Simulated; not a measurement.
Consider this model of amorphous IGZO (In10Ga10Zn10O40).

```xyz
70
Lattice="9.8923 -0.0578 0.2419 -0.0578 9.5778 0.0478 0.2419 0.0478 10.0481" Properties=species:S:1:pos:R:3 pbc="T T T"
In     9.8953     0.3077     0.4876
In     1.8927     9.1294     7.3226
In     0.1752     3.2952     7.9991
In     8.4710     0.5736     7.2901
In     3.2883     8.6254    10.1134
In     3.8773     5.3074     8.8573
In     0.8181     6.4564     8.9517
In     5.2552     6.7929     1.4978
In     2.0487     5.7690     6.2036
In     1.9383     3.1179     4.4932
Ga     3.4764     7.9517     4.5362
Ga     3.3908     3.8922     1.9124
Ga     4.9761     5.0440     4.5839
Ga     6.4574     0.0616     9.2967
Ga     5.8008     9.4741     3.0436
Ga     9.1843     7.3294     5.7046
Ga     8.1461     5.3306     0.6980
Ga     9.4813     0.7090     3.9822
Ga     6.2702     3.1027     7.7255
Ga     2.7543     0.8190     2.7095
Zn     7.3691     2.2750     0.6596
Zn     0.9057     6.0468     2.8880
Zn     4.0007     2.0864     9.0345
Zn     4.8503     0.7331     6.3312
Zn     9.6866     3.2740     2.1404
Zn     6.7847     2.8600     3.3992
Zn     6.2932     8.0280     5.8031
Zn     8.4901     3.8462     5.3989
Zn     8.4579     7.5348     2.6406
Zn     7.2637     6.1111     8.2368
O      7.7719     3.9202     1.7821
O      8.2815     9.5642     9.4399
O      0.5860     1.2476     7.4639
O      9.4557     2.3808     0.3343
O      6.4615     1.4375     2.2157
O      1.7964     4.6514     8.2772
O      8.0516     2.7565     7.1485
O      4.6675     2.4620     7.1232
O      3.5555     3.5726     0.1183
O      6.3916     9.3843     7.4870
O      0.5024     4.1127     5.7804
O      3.1798     9.3235     5.7292
O      4.8631     6.8335     5.1080
O      8.8837     2.4830     3.8771
O      3.3817     4.3726     5.3410
O      3.5765     0.3357     8.4447
O      7.0134     6.4438    10.1733
O      3.0328     6.9127     7.7642
O      1.2177     8.4491     9.3212
O      1.5082     4.1735     2.5307
O      9.2047     9.3249     2.4754
O      7.6126     6.8441     6.5419
O      0.5741     7.3241     6.8186
O      4.6591     5.0634     2.6757
O      2.0116     6.8615     4.2942
O      3.8847     8.9405     2.9643
O      6.0293     0.1433     4.8243
O      1.4111     1.1427     3.9916
O      8.9915     5.0797     8.9494
O      3.5898     2.4386     3.0759
O      9.6591     6.2985     1.3237
O      5.1130     8.8193     0.5571
O      6.5587     4.0712     4.8339
O      6.5489     7.7673     2.8145
O      2.0668     0.5688     1.0403
O      8.9456     9.2236     5.4899
O      6.2659     2.0070     9.3507
O      5.7814     4.8562     8.0763
O      3.3579     6.5360     0.5583
O      9.1404     6.4064     4.1161
```

Level of theory: PBE, scalar-relativistic without spin-orbit coupling (plane waves to 420 eV, PAW).

It comes from a melt-quench run on a machine-learned potential (CHGNet), relaxed afterwards by DFT. O atoms were pushed apart under 1.9 Å during the dynamics, to hinder bonds among them. The hot cell started wider than the set density and was brought back towards it in steps. It is the lowest in DFT energy of 2 quenches. It is a model cell: composition and starting density were chosen by hand, and all elements were melted together. No dispersion term was used. A short ab initio anneal came between quench and relaxation. Its density started from a set value of 5.48 and ended at 5.48 g/cm³. Cooling (nominally 170 K/ps over its main leg) ran many orders faster than in experiment, which tends to leave more defects and strain. A cell of this size samples the disorder only roughly. The volume was held where the preparation left it and the shape relaxed, at a PBE pressure of 0.9 GPa. Stress components on the final sampling reach 1.0 GPa.

Cut-offs for bonds: In-In 3.12 Å, In-Ga 2.90 Å, In-Zn 2.90 Å, In-O 2.70 Å, Ga-Ga 2.68 Å, Ga-Zn 2.68 Å, Ga-O 2.18 Å, Zn-Zn 2.68 Å, Zn-O 2.60 Å, O-O 1.58 Å. Two cations that share two anions don't count as bonded, nor two that share one unless they lie closer than In-In 3.04 Å, In-Ga 2.82 Å, In-Zn 2.82 Å, Ga-Ga 2.61 Å, Ga-Zn 2.61 Å, Zn-Zn 2.61 Å.

Problem. Give the coordination numbers, mean bond lengths and angles.

Solution. 
| Item | Result |
|---|---|
| Mean coordination of In by anions | 5.40 (6 with 5, 4 with 6) |
| Mean coordination of Ga by anions | 4.00 (10 with 4) |
| Mean coordination of Zn by anions | 4.10 (9 with 4, 1 with 5) |
| Mean coordination of O | 3.38 (25 with 3, 15 with 4) |
| Mean In-O bond | 2.199 Å (spread 0.105 Å, 54 counted) |
| Mean Zn-O bond | 2.034 Å (spread 0.122 Å, 41 counted) |
| Mean Ga-O bond | 1.877 Å (spread 0.044 Å, 40 counted) |
| Bond angle at In | mean 104.9°, spread 28.7° |
| Bond angle at Ga | mean 109.1°, spread 9.9° |
| Bond angle at Zn | mean 107.6°, spread 22.6° |
| Bond angle at O | mean 111.3°, spread 17.7° |

Problem. List the pairs of like atoms that count as bonded by the rules above.

Solution. There are none by these rules.
